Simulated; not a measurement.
Base system: Si in the diamond structure (space group Fd-3m, No. 227; a = 5.470 Å).

The other end (x = 1) is Sn in the diamond structure (space group Fd-3m, No. 227): 36.87 Å³/atom, gap zero.

Level of theory: PBE, without spin-orbit coupling, earlier PAW set.

Sn replaces a fraction x of Si; each row is one arrangement (x, atoms in the cell, starting space group or random), fully relaxed.

One change was made to it. Results:

```tsv
quantity	base	after
band gap	0.61 eV	zero
mixing energy (to 0.01 eV only: unlike meshes or grids)	–	+0.13 eV/atom
shortest interatomic distance	2.369 Å	2.550 Å
```

### Question
What was done to the base?
A) x(Sn) = 0.5, 8 atoms, R3m (arrangement B)
B) x(Sn) = 0.5, 8 atoms, R3m (arrangement A)
C) x(Sn) = 0.75, 8 atoms, C2/m

### Answer
C, x(Sn) = 0.75, 8 atoms, C2/m. For comparison, the mixing energy in the other runs: x(Sn) = 0.5, 8 atoms, R3m (arrangement B) gives +0.18 eV/atom; x(Sn) = 0.5, 8 atoms, R3m (arrangement A) gives +0.18 eV/atom.

Each cell is one ordered arrangement of few atoms, which overstates ordering effects compared with a random alloy. Whether these cells are dynamically stable was not tested. All final runs are without spin polarisation.
